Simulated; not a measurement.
Surface energy of the (211) surface of bcc V in its 1x1 cell, outermost plane spacing 1.22 Å in the ideal cut, worked from total energies, which count from the potentials' own zero.

Method: PBE (plane waves to 420 eV, PAW).

Model: 9-atom slab, 9.8 Å thick at the start (thin: gaps and levels are the slab's own), 14x9x1 mesh, Fermi-Dirac 0.1 eV, dipole correction, all atoms relaxed; start symmetry kept, larger cells not searched; no spin, no spin-orbit, no U.

```csv
quantity,value
"slab, V9",-26207.9893 eV
"bulk cell, V, on the slab's in-plane mesh",-2912.4122 eV
area of one face,11.002 Å²
```

**Question.** What surface energy follows, as the mean over the slab's two faces?

**Answer.** the slab holds N = 9 bulk cells, so E(slab) − N·E(bulk) = 3.720 eV. Divided by 2A = 22.00 Å² this is 169.1 meV/Å², and with 1 eV/Å² = 16.02 J/m², γ = 2.71 J/m².
